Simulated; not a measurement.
A user runs the unnamed code on LaFeSb2 (P4/nmm, 8 atoms in the cell) and asks whether the run is sound. The aim is a self-consistent single point with DFT, LDA (PW92), plane waves, PAW files made with PBE.

The input file:

Unnamed-code input:
```yaml
crystal:
  lattice:
    - [4.40608400, 0.00000000, 0.00000000]
    - [0.00000000, 4.40608400, 0.00000000]
    - [0.00000000, 0.00000000, 10.23745000]
  atoms:
    - { symbol: La, position: [0.00000000, 0.50000000, 0.74317000] }
    - { symbol: La, position: [0.50000000, 0.00000000, 0.25683000] }
    - { symbol: Fe, position: [0.50000000, 0.50000000, 0.50000000] }
    - { symbol: Fe, position: [0.00000000, 0.00000000, 0.50000000] }
    - { symbol: Sb, position: [0.50000000, 0.50000000, 0.00000000] }
    - { symbol: Sb, position: [0.00000000, 0.00000000, 0.00000000] }
    - { symbol: Sb, position: [0.00000000, 0.50000000, 0.37262000] }
    - { symbol: Sb, position: [0.50000000, 0.00000000, 0.62738000] }
basis:
  ecutwfc: 145.0
kpoints:
  mp_grid: { grid: [7, 7, 3] }
hamiltonian:
  xc: lda
  pseudopotentials: { paw: { folder: ./paw }, kind: paw }
scf:
  occupations: { method: methfessel_paxton, width: 0.05 }
output:
  forces: true
  eigenvalues: true
  stress: true
```

The program printed (abridged):

```
WARN basis.ecutwfc = 145 eV is below the records' recommended cutoff, and the density's cutoff is lower with it unless basis.ecutrho_ratio is high enough to …
   [... lines left out ...]
Crystal: 8 atoms, lattice volume = 198.746 Å³
Basis set: ecut = 145 eV, 785 PW (Γ)
Bands: 69, of which v1, the nominal top of the filled ones, is band 57 counted from 1 (56 counted from 0)
Symmetry: 16 space group operations
Space group: P4/nmm (ITA 129), of the structure as read, at distance tolerance 5.8e-5 Å
k-points: 20 of 147
PAW frozen core: La, regenerated for the run's functional, and the local potential with it
PAW frozen core: Fe, regenerated for the run's functional, and the local potential with it
PAW frozen core: Sb, regenerated for the run's functional, and the local potential with it
Initial density: superposition of atomic densities (chi_scale 0.1, normalization cell, long waves kept (reshape's long-wave potential 0.11 eV rms))
Initial wavefunctions: pseudopotential atomic-orbital guess
Eigensolver: davidson
Functional: x = slater, c = lda
SCF iter   1: F=—  HF=-46116.304773 eV  |F-HF|=—  |Δ(HF+E_count)|=         —  Δρ=4.07e-1  dr2=2.91e2  ethr=3.10e-3  ⟨swp⟩=7.3  Hψ=5166  notcnv=0
all-band conjugate gradients solve this SCF's bands
preconditioner: auto → Kerker (q_TF=auto, 2.487 Å⁻¹)
SCF iter   2: F=—  HF=-46065.958819 eV  |F-HF|=—  |Δ(HF+E_count)|=    5.03e1  S|Δr|=    0.00e0  Δρ=2.95e-1  dr2=1.78e2  ethr=3.10e-3  ⟨swp⟩=2.8  Hψ=3020  notcnv=0  defer=72
   [... lines left out ...]
SCF iter  10: F=—  HF=-46035.509607 eV  |F-HF|=—  |Δ(HF+E_count)|=   3.14e-6  S|Δr|=    0.00e0  Δρ=2.62e-5  dr2=2.34e-6  ethr=4.70e-8  ⟨swp⟩=1.2  Hψ=1339  notcnv=0  defer=72
SCF iter  11: F=—  HF=-46035.509606 eV  |F-HF|=—  |Δ(HF+E_count)|=   4.24e-7  S|Δr|=    0.00e0  Δρ=8.48e-6  dr2=4.19e-7  ethr=2.05e-9  ⟨swp⟩=2.0  Hψ=1675  notcnv=0  defer=72
SCF iter  12: F=-46035.509606 eV  HF=-46035.509606 eV  |F-HF|=1.37e-8  |Δ(HF+E_count)|=   5.79e-8  S|Δr|=    0.00e0  Δρ=2.57e-6  dr2=2.95e-8  ethr=8.77e-11  ⟨swp⟩=10.6  Hψ=4953  notcnv=0
SCF 1 converged in 12 iterations: F = -46035.509606 eV  dr2 = 2.95e-8
Stability not checked (fill_not_monotonic)
Free energy (F): -46035.509606 eV
Internal energy: -46035.507733 eV  (E = F + TS)
E sigma→0 (E₀):  -46035.509138 eV
Entropy (-TS):   -0.001873 eV (-0.234 meV/atom)
Fermi energy:    12.261004 eV
--- Forces (eV/Å), atoms counted from 1 ---
  atom   1  La     0.00000000     0.00000000     0.12948900
  atom   2  La     0.00000000     0.00000000    -0.12948900
  atom   3  Fe     0.00000000     0.00000000     0.00000000
   [... lines left out ...]
  atom   8  Sb     0.00000000     0.00000000     5.67721300
--- Stress (GPa, compression-positive) ---
        1.334926       0.000000       0.000000
        0.000000       1.334926       0.000000
        0.000000       0.000000       7.181634
  P = ⅓ Tr σ = 3.2838 GPa (32.838 kbar)
  The stress holds the Pulay correction. Without it, at fixed plane waves, as pw.x and ABINIT print it: P = -852.1780 GPa
```

Task: Can these results be used? Check the input.

Result: The run is not sound. The fault is a basis or grid far too coarse for these potentials. Far below the cutoff that the potentials were made for, the basis cannot represent the orbitals near the nuclei, and energies, forces and above all the stress go wrong. To fix it, restore the cutoff that the potentials need and check convergence. The run converged in 12 iterations without an error; against the sound input the free energy goes up by 38.1 eV/atom, the pressure goes from -7.00 to 3.28 GPa and the largest force goes from 0.523 to 5.677 eV/Å. At a fixed set of plane waves, without the program's Pulay estimate, the pressure is -852.18 GPa against -7.03 GPa.

The sound input it was made from differs as follows (other fixes are possible; the smearing width is 0.05 eV in both, so only the cutoff matters):
```diff
-basis:
-  ecutwfc: 145.0
-  occupations: { method: methfessel_paxton, width: 0.05 }
+  occupations: { method: methfessel_paxton, width: 0.05 eV }
```

With that input, the run converged in 11 iterations: free energy E − TS (on the zero of these files) -46340.6285 eV; Fermi level (on the code's own zero) 12.13 eV; pressure -7.00 GPa; largest force (vector length) 0.523 eV/Å (DFT, LDA (PW92), plane waves, PAW files made with PBE).

On the sound input: the starting cell comes from a database of computed structures (which also holds hypothetical and non-ambient phases and stackings), without a prior relaxation at this level. Its lattice was rescaled by a random factor within 2.5 % of one. Spin-orbit coupling is off. Spin polarisation is off, so magnetic order on the iron atoms was not tried; "sound" refers to the numerical settings only. With a pressure of about -7 GPa the cell is away from its equilibrium volume at this level. The unnamed code's pressure includes its estimate of the finite-basis (Pulay) stress.
